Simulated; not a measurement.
```yaml
crystal:
  lattice:
    - [21.00000, 0.00000, 0.00000]
    - [0.00000, 21.00000, 0.00000]
    - [0.00000, 0.00000, 7.10884]
  atoms:
    - { symbol: Sb, position: [0.66198, 0.50000, 0.66711] }
    - { symbol: Sb, position: [0.70752, 0.61981, 0.83289] }
    - { symbol: Sb, position: [0.73963, 0.50000, 0.33288] }
    - { symbol: Sb, position: [0.58099, 0.64028, 0.66711] }
    - { symbol: Sb, position: [0.50000, 0.73963, 0.83288] }
    - { symbol: Sb, position: [0.64028, 0.58099, 0.16711] }
    - { symbol: Sb, position: [0.61981, 0.70752, 0.33289] }
    - { symbol: Sb, position: [0.41901, 0.64028, 0.66711] }
    - { symbol: Sb, position: [0.29248, 0.61981, 0.83289] }
    - { symbol: Sb, position: [0.50000, 0.66198, 0.16711] }
    - { symbol: Sb, position: [0.38019, 0.70752, 0.33289] }
    - { symbol: Sb, position: [0.33802, 0.50000, 0.66711] }
    - { symbol: Sb, position: [0.29248, 0.38019, 0.83289] }
    - { symbol: Sb, position: [0.35972, 0.58099, 0.16711] }
    - { symbol: Sb, position: [0.26037, 0.50000, 0.33288] }
    - { symbol: Sb, position: [0.41901, 0.35972, 0.66711] }
    - { symbol: Sb, position: [0.50000, 0.26037, 0.83288] }
    - { symbol: Sb, position: [0.35972, 0.41901, 0.16711] }
    - { symbol: Sb, position: [0.38019, 0.29248, 0.33289] }
    - { symbol: Sb, position: [0.58099, 0.35972, 0.66711] }
    - { symbol: Sb, position: [0.70752, 0.38019, 0.83289] }
    - { symbol: Sb, position: [0.50000, 0.33802, 0.16711] }
    - { symbol: Sb, position: [0.61981, 0.29248, 0.33289] }
    - { symbol: Sb, position: [0.64028, 0.41901, 0.16711] }
```

All values below come from PBE (plane waves to 420 eV, PAW). Mesh 1×1×6. No spin polarisation. It repeats along c; a and b span vacuum. A hypothetical model, rolled from the flat sheet. It keeps the symmetry and period of its start, so it need not be a minimum against all distortions. Values not marked SOC lack spin–orbit coupling.

Task: Tabulate the two highest filled and two lowest empty levels along the axis, from the valence top.

Result: 
```csv
k (2π/c),v2 (eV),v1 (eV),c1 (eV),c2 (eV)
0.000,0.00,0.00,1.37,1.43
0.042,-0.01,-0.01,1.36,1.46
0.083,-0.02,-0.02,1.34,1.49
0.125,-0.04,-0.04,1.32,1.49
0.167,-0.08,-0.08,1.29,1.49
0.208,-0.12,-0.12,1.25,1.48
0.250,-0.17,-0.17,1.22,1.48
0.292,-0.22,-0.22,1.19,1.44
0.333,-0.26,-0.26,1.17,1.40
0.375,-0.30,-0.30,1.15,1.32
0.417,-0.33,-0.33,1.14,1.25
0.458,-0.36,-0.36,1.14,1.20
0.500,-0.40,-0.40,1.16,1.16
```
